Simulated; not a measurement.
# RuO2, point defects

Consider a 12-atom supercell of RuO2 in the rutile structure (space group P4_2/mnm, No. 136; a = 4.523 Å, c = 3.119 Å) at its relaxed geometry.

One neutral defect a cell, atoms relaxed at fixed cell.

The values are results of PBE (plane waves to 420 eV, PAW, without spin-orbit coupling), not measurements.

Before the change:

| Item | Result |
|---|---|
| Pressure | 0.0 GPa |

The aim is a pressure between 13.6 GPa and 14.7 GPa. Which of these changes reaches it?
A. B on a Ru site
B. Ru interstitial (started 1.72 Å from the nearest host atom)
C. O interstitial (started 1.72 Å from the nearest host atom)

C, O interstitial (started 1.72 Å from the nearest host atom). It gives 14.2 GPa; B on a Ru site gives -0.8 GPa; Ru interstitial (started 1.72 Å from the nearest host atom) gives 24.2 GPa. Changes not listed may reach it too

The cell is small, so the values are those of an ordered compound at a high defect concentration; dilute-limit values will differ. No Hubbard U is applied, and correlation can decide whether such a compound is a metal. All final runs are without spin polarisation.

The program is a quantum-chemistry and plane-wave code.
